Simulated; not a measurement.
Base system: AgI in the wurtzite structure (space group P6_3mc, No. 186; a = 4.560 Å, c = 7.451 Å). Axes: x lies along a and z along c of the hexagonal cell.

Level of theory: DFT with PBEsol, PAW potentials and a 420 eV plane-wave cutoff, no spin-orbit coupling, earlier PAW set.

Before the change:

```
Quantity                              Value
---------------------  --------------------
Valence-band top at Γ  0.00, 0.00, -0.07 eV
Gap character                   direct at Γ
```

One thing is altered: strain tensor (xx, yy, zz, yz, xz, xy) = (−0.92, +1.23, −0.50, +1.04, +0.59, −0.27) %, atoms relaxed at fixed cell.

Q: What does the calculation give for the largest internal atomic displacement, energy relative to the base, valence-band top at Γ and gap character after the change?

A: The largest internal atomic displacement amounts to 0.040 Å; the energy grows by 0.7 meV/atom; the valence-band top at Γ (three highest levels, from the VBM) becomes 0.00, -0.03, -0.10 eV (base: 0.00, 0.00, -0.07 eV); the gap character stays direct at Γ.

Spin-orbit coupling, missing from the scalar runs, can matter with I. No phonon test of stability was made. Labels are those of the standard path for the cell's own space group.
